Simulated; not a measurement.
Abridged output:

```
Relaxation: its limit of steps is 50 (relax.max_steps)
Pseudopotential: Yb, paw, valence charge 24
Crystal: 1 atoms, lattice volume = 33.787 Å³
Basis set: ecut = 420 eV, 641 PW (Γ), exchange–correlation on 48×50×50 points (8 copies of the dense FFT grid, shifted against one another)
Bands: 16, of which v1, the nominal top of the filled ones, is band 12 counted from 1 (11 counted from 0)
Symmetry: 16 space group operations
k-points: 834 of 10648
Functional: x = pbesol(κ = 0.804, μ = 0.12345679012345678), c = pbesol(β = 0.046)
SCF iter   1: F=—  HF=-13676.857476 eV  |F-HF|=—  |Δ(HF+E_count)|=         —  Δρ=4.76e-2  dr2=5.28e-1  ethr=3.10e-3  ⟨swp⟩=6.0  Hψ=75900  notcnv=0
SCF iter   2: F=—  HF=-13676.814069 eV  |F-HF|=—  |Δ(HF+E_count)|=   4.34e-2  Δρ=7.73e-3  dr2=1.88e-2  ethr=2.20e-3  ⟨swp⟩=2.5  Hψ=30047  notcnv=0
SCF 1 converged in 12 iterations: F = -13676.810575 eV  dr2 = 1.14e-11
relax step   1: F+E_penalty+E_count = -13676.81057480 eV  Δ(F+E_penalty+E_count) = +0.000e0 eV  max|allowed force component| = 0.000e0 eV/Å  Δτ_max = 0.0000 Å  (12 SCF iters, accepted)
SCF converged after 12 iterations
Free energy (F): -13676.810575 eV
Internal energy: -13676.725151 eV  (E = F + TS)
E sigma→0 (E₀):  -13676.767863 eV
Entropy (-TS):   -0.085424 eV (-85.424 meV/atom)
Fermi energy:    11.119086 eV
--- Forces (eV/Å), atoms counted from 1 ---
  atom   1  Yb     0.00000000     0.00000000     0.00000000
--- Stress (GPa, compression-positive) ---
       -0.972035       0.000000       0.000000
        0.000000      -0.606549       0.000000
        0.000000       0.000000      -0.606549
  P = ⅓ Tr σ = -0.7284 GPa (-7.284 kbar)
--- Relaxed structure (1 steps of the walk, 1 accepted, 0 SCFs on fresh bases) ---
  atoms:
    - { symbol: Yb, position: [0.0, 0.0, 0.0] }
```

Question: What was computed, and what are the main results?

Answer: Yb, 1 atom in the cell, with plane-wave PAW DFT at the PBEsol level (420 eV), without spin-orbit coupling, earlier PAW set. The last SCF converged to F = -13676.810575 eV, or -13676.8106 eV per atom, at a pressure of -0.73 GPa. The total energy compares only with runs of the same code, potentials and settings.

The state of the 4f shell was not checked for lower solutions. The cells carry an imposed strain or load. Whether these cells are dynamically stable was not tested. The final runs are not spin-polarised. The cell was made from Yb in the fcc (Cu type) structure (space group Fm-3m, No. 225) by this change: uniaxial strain ε_xx = +3.86 %.

Keys are those of the program.
